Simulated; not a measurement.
```xyz
11
Lattice="2.7591 0.0000 0.0000 -1.3796 2.3895 0.0000 0.0000 0.0000 26.8079" Properties=species:S:1:pos:R:3 pbc="T T T"
Mo     0.0000     0.0000    -0.0203
Mo     0.0000     1.5930     2.4115
Mo     0.0000     0.0000     4.8581
Mo     0.0000     1.5930     7.3000
Mo     0.0000     0.0000     9.7439
Mo     0.0000     1.5930    12.1898
Mo     0.0000     0.0000    14.6338
Mo     0.0000     1.5930    17.0757
Mo     0.0000     0.0000    19.5223
Mo     0.0000     1.5930    21.9541
Mo     0.0000     3.1860    24.3708
```

Method: PBE (plane waves to 420 eV, PAW). Scalar-relativistic, without spin–orbit coupling; the runs are not spin-polarised. Its k-point mesh 27×27×4, Fermi–Dirac width 0.1 eV.

This stack holds a planar fault. Which, and at what energy?

1 × E fault in 2H of Mo (in a parent form that need not be the stable one), layers chhhhhhhhcc; about -150 mJ/m² each.
